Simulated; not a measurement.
SiC, element substitutions

The parent structure is SiC in the wurtzite structure (space group P6_3mc, No. 186; a = 3.076 Å, c = 5.048 Å).

Each row replaces one element on all its sites; cell and atoms are relaxed.

Levels (PAW): PBEsol (420 eV, without spin-orbit coupling); r2SCAN (500 eV, no spin-orbit coupling).

Pressures by level, all at the geometries relaxed with PBEsol:

```
case      PBEsol    r2SCAN
-------  -------  --------
base     0.0 GPa  -0.1 GPa
Si → Al  0.0 GPa   0.0 GPa
Si → Pt  0.0 GPa   4.3 GPa
```

Single points use the geometry relaxed with PBEsol. Their cutoffs differ, which shifts pressures a little. Stability against distortions was not tested. As relaxed here, AlC and PtC are hypothetical phases, not in the database extracts checked. The final runs are not spin-polarised. AlC (to P6_3/mmc) changed shape or symmetry markedly on relaxing and may have left the parent's structure type.
